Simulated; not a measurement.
Electronic density of states of amorphous carbon (C64), density 2.34 g/cm³, on a 2×2×2 Γ-centred mesh with a Gaussian width of 0.1 eV; energies count from the Fermi level. Cell and mesh are small, so fine structure isn't converged. These are PBE, scalar-relativistic without spin-orbit coupling (plane waves to 420 eV, PAW) values and carry that method's errors. Sampling: a 2×2×2 Γ-centred mesh; Fermi-Dirac width 0.05 eV; no spin polarisation. At PBE the levels at the empty edge of the gap are localised (band-tail or defect states). The levels at the Fermi energy are partly filled. A closed spacing in one fast-quenched cell at PBE doesn't show the material to be a metal.

Preparation: random packing, a CHGNet melt and quench, and a DFT relaxation. The hot cell started wider than the set density and was brought back towards it in steps. It is the lowest in DFT energy of 2 quenches. It is a model cell: composition and starting density were chosen by hand, and all elements were melted together. No dispersion term was used. A short ab initio anneal came between quench and relaxation. Its density started from a set value of 3.12 and ended at 2.34 g/cm³. The quench (nominally 620 K/ps over its main leg) was far faster than any real one, so the model tends to hold more defects than a real film. Values belong to this one cell and scatter from quench to quench. The volume was held where the preparation left it and the shape relaxed, at a PBE pressure of 4.1 GPa. Stress components on the final sampling reach 4.3 GPa. On a 2×2×2 Γ-centred mesh force components of up to 0.42 eV/Å stay, since the relaxation ran on one k-point at (1/4, 1/4, 1/4).

```tsv
E - EF (eV)	states/(eV atom)
-12.00	0.16
-11.90	0.17
-11.80	0.18
-11.70	0.19
-11.60	0.14
-11.50	0.14
-11.40	0.15
-11.30	0.17
-11.20	0.19
-11.10	0.17
-11.00	0.19
-10.90	0.17
-10.80	0.14
-10.70	0.13
-10.60	0.15
-10.50	0.18
-10.40	0.20
-10.30	0.20
-10.20	0.23
-10.10	0.20
-10.00	0.19
-9.90	0.16
-9.80	0.16
-9.70	0.20
-9.60	0.24
-9.50	0.26
-9.40	0.21
-9.30	0.20
-9.20	0.14
-9.10	0.18
-9.00	0.23
-8.90	0.22
-8.80	0.25
-8.70	0.28
-8.60	0.25
-8.50	0.22
-8.40	0.22
-8.30	0.21
-8.20	0.21
-8.10	0.24
-8.00	0.29
-7.90	0.26
-7.80	0.19
-7.70	0.26
-7.60	0.32
-7.50	0.28
-7.40	0.31
-7.30	0.34
-7.20	0.29
-7.10	0.31
-7.00	0.34
-6.90	0.29
-6.80	0.33
-6.70	0.37
-6.60	0.35
-6.50	0.30
-6.40	0.32
-6.30	0.37
-6.20	0.39
-6.10	0.37
-6.00	0.38
-5.90	0.33
-5.80	0.41
-5.70	0.45
-5.60	0.44
-5.50	0.37
-5.40	0.32
-5.30	0.35
-5.20	0.33
-5.10	0.33
-5.00	0.37
-4.90	0.36
-4.80	0.34
-4.70	0.34
-4.60	0.37
-4.50	0.33
-4.40	0.27
-4.30	0.30
-4.20	0.35
-4.10	0.33
-4.00	0.32
-3.90	0.29
-3.80	0.28
-3.70	0.25
-3.60	0.26
-3.50	0.26
-3.40	0.24
-3.30	0.19
-3.20	0.15
-3.10	0.17
-3.00	0.15
-2.90	0.13
-2.80	0.16
-2.70	0.19
-2.60	0.23
-2.50	0.25
-2.40	0.19
-2.30	0.15
-2.20	0.19
-2.10	0.20
-2.00	0.19
-1.90	0.18
-1.80	0.13
-1.70	0.11
-1.60	0.13
-1.50	0.13
-1.40	0.13
-1.30	0.15
-1.20	0.13
-1.10	0.11
-1.00	0.11
-0.90	0.15
-0.80	0.16
-0.70	0.16
-0.60	0.18
-0.50	0.18
-0.40	0.17
-0.30	0.16
-0.20	0.14
-0.10	0.13
0.00	0.17
0.10	0.14
0.20	0.14
0.30	0.16
0.40	0.15
0.50	0.19
0.60	0.18
0.70	0.13
0.80	0.13
0.90	0.16
1.00	0.14
1.10	0.08
1.20	0.07
1.30	0.10
1.40	0.16
1.50	0.18
1.60	0.11
1.70	0.10
1.80	0.11
1.90	0.12
2.00	0.13
2.10	0.15
2.20	0.15
2.30	0.11
2.40	0.08
2.50	0.14
2.60	0.17
2.70	0.16
2.80	0.18
2.90	0.12
3.00	0.11
3.10	0.15
3.20	0.14
3.30	0.10
3.40	0.07
3.50	0.06
3.60	0.09
3.70	0.10
3.80	0.11
3.90	0.17
4.00	0.13
4.10	0.10
4.20	0.10
4.30	0.12
4.40	0.14
4.50	0.12
4.60	0.07
4.70	0.07
4.80	0.15
4.90	0.17
5.00	0.13
5.10	0.13
```
